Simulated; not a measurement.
A set of related cells and their size of the site moment on Ni.

Cell A: Ni (fcc, Fm-3m), 1 atom in the cell, k-point mesh 30×30×30 on the run's own vectors.
```xyz
1
Lattice="0.0000 1.7400 1.7400 1.7400 0.0000 1.7400 1.7400 1.7400 0.0000" Properties=species:S:1:pos:R:3 pbc="T T T"
Ni     0.0000     0.0000     0.0000
```

Cell B: NiCl2 (R-3m), 3 atoms in the cell, k-point mesh 12×12×12 on the run's own vectors.
```yaml
crystal:
  lattice:
    - [-1.72675, 2.99082, 0.00000]
    - [-3.45351, 0.00000, 0.00000]
    - [-1.72675, 0.99694, 5.72164]
  atoms:
    - { symbol: Ni, position: [0.00000, 0.00000, 0.00000] }
    - { symbol: Cl, position: [0.74297, 0.74297, 0.77109] }
    - { symbol: Cl, position: [0.25703, 0.25703, 0.22891] }
```

Computed with an electronic-structure code (plane waves, PAW), the program's default PAW set, cutoff 500 eV. The structures are at rest with PBE+D3(BJ); other levels are single points on them. Neutral cells; Fermi-Dirac smearing of at most 0.10 eV in the solids, energies taken to zero width. The lattices are those relaxed with PBE+D3(BJ), so at other levels the solids can be strained. The d electrons get no Hubbard U. Spin states are those reached from the starting moments, not proven ground states. A dispersion term ran beside these levels; it doesn't touch the electrons. Spin density integrated in a sphere around each atom; mean over the atoms, with the range where they differ.

**Question.** Give the size of the site moment on Ni (μB) at the level r2SCAN, cell by cell.

**Answer.** 
```tsv
cell	r2SCAN
A	0.79
B	1.59
```

With r2SCAN the value of B exceeds that of A by 0.8 μB.

The program is a code for electronic structure.
